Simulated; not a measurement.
# A computed series for CdGa2Se4: response to strain

Take CdGa2Se4 (space group I-4, No. 82; a = 5.726 Å, c = 10.781 Å) as the base. Axes: x, y, z lie along a, b, c of the conventional cell.

Strains are applied to the cell and any free atomic positions relax; under biaxial strain the out-of-plane vector relaxes too.

Computed with PBEsol/PAW, no SOC.

Notes on the quantities. energy relative to the base: free energy F.

| biaxial strain, plane normal [001], relaxed out of plane (%) | energy relative to the base (meV/atom) |
|---|---|
| 0 | 0.0 |
| 0.75 | ? |
| 1.5 | 1.4 |
| 2.25 | 3.1 |
| 3 | 5.4 |

Fit ΔE = Aε² + Bε³ (ε in %) to the rows shown and predict the withheld row.

Least squares on the printed values gives A = 0.647 and B = -0.016 meV/atom (largest residual 0.0 meV/atom); this predicts 0.4 meV/atom, and the run gives 0.4 meV/atom, in agreement.

No phonon test of stability was made.
